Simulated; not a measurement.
```yaml
crystal:
  lattice:
    - [3.09191, 0.00000, 0.00000]
    - [-1.54595, 2.67767, 0.00000]
    - [0.00000, 0.00000, 46.06313]
  atoms:
    - { symbol: Al, position: [0.33333, 0.66667, 0.99921] }
    - { symbol: N, position: [0.33333, 0.66667, 0.04063] }
    - { symbol: Al, position: [0.66667, 0.33333, 0.05410] }
    - { symbol: N, position: [0.66667, 0.33333, 0.09550] }
    - { symbol: Al, position: [0.33333, 0.66667, 0.10897] }
    - { symbol: N, position: [0.33333, 0.66667, 0.15037] }
    - { symbol: Al, position: [0.66667, 0.33333, 0.16383] }
    - { symbol: N, position: [0.66667, 0.33333, 0.20523] }
    - { symbol: Al, position: [0.33333, 0.66667, 0.21870] }
    - { symbol: N, position: [0.33333, 0.66667, 0.26010] }
    - { symbol: Al, position: [0.66667, 0.33333, 0.27356] }
    - { symbol: N, position: [0.66667, 0.33333, 0.31496] }
    - { symbol: Al, position: [0.33333, 0.66667, 0.32843] }
    - { symbol: N, position: [0.33333, 0.66667, 0.36983] }
    - { symbol: Al, position: [0.66667, 0.33333, 0.38329] }
    - { symbol: N, position: [0.66667, 0.33333, 0.42469] }
    - { symbol: Al, position: [0.33333, 0.66667, 0.43816] }
    - { symbol: N, position: [0.33333, 0.66667, 0.47956] }
    - { symbol: Al, position: [0.66667, 0.33333, 0.49302] }
    - { symbol: N, position: [0.66667, 0.33333, 0.53442] }
    - { symbol: Al, position: [0.33333, 0.66667, 0.54789] }
    - { symbol: N, position: [0.33333, 0.66667, 0.58929] }
    - { symbol: Al, position: [0.66667, 0.33333, 0.60275] }
    - { symbol: N, position: [0.66667, 0.33333, 0.64415] }
    - { symbol: Al, position: [0.33333, 0.66667, 0.65762] }
    - { symbol: N, position: [0.33333, 0.66667, 0.69902] }
    - { symbol: Al, position: [0.66667, 0.33333, 0.71244] }
    - { symbol: N, position: [0.66667, 0.33333, 0.75379] }
    - { symbol: Ga, position: [0.33333, 0.66667, 0.76914] }
    - { symbol: N, position: [0.33333, 0.66667, 0.81193] }
    - { symbol: Ga, position: [0.66667, 0.33333, 0.82704] }
    - { symbol: N, position: [0.66667, 0.33333, 0.86986] }
    - { symbol: Ga, position: [0.33333, 0.66667, 0.88498] }
    - { symbol: N, position: [0.33333, 0.66667, 0.92779] }
    - { symbol: Ga, position: [0.66667, 0.33333, 0.94297] }
    - { symbol: N, position: [0.66667, 0.33333, 0.98597] }
```

Methods: PBE (plane waves to 420 eV, PAW); r2SCAN (plane waves to 500 eV, PAW); HSE06 (plane waves to 420 eV, PAW). Geometries and values that name no level are of the first. No spin–orbit coupling; PBE gaps are too small against experiment. Its k-point mesh 9×9×1, Fermi–Dirac width 0.01 eV. HSE06 ran on meshes of its own (9×9×4); its edges and gaps are taken over the mesh and over extra points off it, mostly where PBE has its edges.

This cell holds two materials in layers. Name them, and give its gap and band alignment.

A (0001) superlattice of 14 layers of AlN and 4 of GaN (both in the wurtzite type), in-plane lattice that of SiC; the cell holds Al14N18Ga4. Offsets are the edge of GaN less that of AlN.
strain of bulk AlN held on this lattice, in plane and along the normal: -1.22 %, then +0.65 %
strain of bulk GaN held on this lattice, in plane and along the normal: -3.92 %, then +1.81 %
PBE gap of the superlattice over the mesh and listed points off it: 2.28 eV
slope of the mean potential energy in AlN: +2.2 MV/cm × e
slope of the mean potential energy in GaN: -6.3 MV/cm × e
r2SCAN gap of the superlattice over the mesh and listed points off it: 2.70 eV
valence offset, GaN less AlN (PBE): +0.85 eV
conduction offset, GaN less AlN (PBE): -1.64 eV
alignment (PBE): type I (straddling)
valence offset, GaN less AlN (HSE06 edges on the PBE line-up): +0.92 eV
conduction offset, GaN less AlN (HSE06 edges on the PBE line-up): -1.65 eV
alignment (HSE06 edges on the PBE line-up): type I (straddling)
